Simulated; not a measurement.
Start from Sn in the diamond structure (space group Fd-3m, No. 227; a = 6.6558 Å; relaxed with 0.1 eV smearing). Axes: x, y, z lie along the cube axes.

Calculations: PBE (PAW; 420 eV plane waves; no SOC), earlier PAW set.

Strains are applied to the cell and any free atomic positions relax; under biaxial strain the out-of-plane vector relaxes too.

One change was made to it. Results:

| quantity | base | after |
|---|---|---|
| energy relative to the base (free energy F) | 0 meV/atom | +120 meV/atom |
| band gap | zero | zero |
| pressure | 0.0 GPa | 8.3 GPa |

### Question
Name the change that was made.
A) isotropic strain +1.21 %
B) isotropic strain −5.14 %
C) biaxial strain −2.05 %, plane normal [110], relaxed out of plane
D) biaxial strain −1.84 %, plane normal [001], relaxed out of plane
E) biaxial strain +0.20 %, plane normal [110], relaxed out of plane

### Answer
B, isotropic strain −5.14 %. For comparison, the energy relative to the base in the other runs: biaxial strain +0.20 %, plane normal [110], relaxed out of plane gives +0.1 meV/atom; biaxial strain −1.84 %, plane normal [001], relaxed out of plane gives +4.6 meV/atom; isotropic strain +1.21 % gives +5.1 meV/atom; biaxial strain −2.05 %, plane normal [110], relaxed out of plane gives +7.3 meV/atom.

A biaxial case was relaxed in a doubled cell and then solved in the primitive one. No phonon test of stability was made.
